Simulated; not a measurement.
Cost and result by functional for the surface energy of the (311) surface of fcc La in its 1x1 cell, outermost plane spacing 1.59 Å in the ideal cut, in the program (plane waves, PAW). Single points on the PBE structure, on one kind of machine; costs are rough ratios of the slab run's core time (references not counted) to the cheapest single point. r2SCAN's cost holds its higher cutoff (500 against 420 eV). Differences are taken against r2SCAN for comparison alone: no measured value is at hand, so the table doesn't rank accuracy.

Slab: 7 atoms, 9.6 Å thick at the start (thin: gaps and levels are the slab's own); k 11x6x1, smearing 0.1 eV, dipole-corrected; all atoms relaxed; held to the part of the start's symmetry that mesh and held atoms allow; no spin, no spin-orbit, no U. These notes are the PBE run's.

```
functional                     relative cost  surface energy (J/m²)  less r2SCAN (J/m²)
-----------------------------  -------------  ---------------------  ------------------
LDA                                        1                   0.97                0.12
RPBE                                       1                   0.74               -0.11
PBEsol                                     1                   0.93                0.08
r2SCAN                                     2                   0.85                0.00
PBE (the relaxed run's value)              –                   0.83               -0.03
```

The values span 0.24 J/m², while the single points' costs differ by a factor of roughly 2. Differences are of unrounded values.

The program is a first-principles code.
